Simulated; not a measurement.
We consider spinel ZnAl₂O₄, described by PBE-D3(BJ) (plane waves, PAW).

Run with plane-wave cutoff 500 eV, 8×8×8 k mesh, gaussian smearing 0.02 eV, scalar-relativistic PAW data made under PBE.

Cell (relaxed at this level):

```
Al2ZnO4
1.0
    0.00000     4.05878     4.05878
    4.05878     0.00000     4.05878
    4.05878     4.05878     0.00000
Al Zn O
4 2 8
Direct
  0.62500   0.12500   0.62500
  0.12500   0.62500   0.62500
  0.62500   0.62500   0.12500
  0.62500   0.62500   0.62500
  0.00000   0.00000   0.00000
  0.25000   0.25000   0.25000
  0.38909   0.83272   0.38909
  0.41728   0.86091   0.86091
  0.38909   0.38909   0.83272
  0.86091   0.41728   0.86091
  0.38909   0.38909   0.38909
  0.86091   0.86091   0.86091
  0.83272   0.38909   0.38909
  0.86091   0.86091   0.41728
```

Task: Predict the band gap.

Result: 
band gap: 4.01 eV (on the SCF k mesh)

The program is a quantum-chemistry and plane-wave code.
